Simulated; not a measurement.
Response to strain in CsSnBr3

Take CsSnBr$_{3}$ in the cubic perovskite structure (space group Pm-3m, No. 221; a = 5.764 Å) as the base. Axes: x, y, z lie along the cube axes.

Strains are applied to the cell and any free atomic positions relax; under biaxial strain the out-of-plane vector relaxes too.

Calculations: PBEsol/PAW, spin-orbit coupling left out, earlier PAW set.

Notes on the quantities. pressure: mean of the normal stresses, compression positive; energy relative to the base: free energy F.

```json
[
 {"change": "base", "band gap": "0.22 eV", "pressure": "0.00 GPa", "energy relative to the base": "0 meV/atom"},
 {"change": "biaxial strain +4.27 %, plane normal [001], relaxed out of plane", "band gap": "0.46 eV", "pressure": "-1.26 GPa", "energy relative to the base": "+22 meV/atom"},
 {"change": "uniaxial strain ε_zz = −4.13 %", "band gap": "zero", "pressure": "1.1 GPa", "energy relative to the base": "+12 meV/atom"},
 {"change": "tensor shear ε_yz = +1.99 %", "band gap": "0.16 eV", "pressure": "0.00 GPa", "energy relative to the base": "+0.9 meV/atom"}
]
```

The mesh was chosen for an insulator and is coarse for the gapless case. Whether these cells are dynamically stable was not tested. The final runs are not spin-polarised. Many cubic perovskites are stable only at high temperature; tilts and polar distortions were not tested. A zero or small gap of CsSnBr3 can be the functional's error rather than a property of the material.
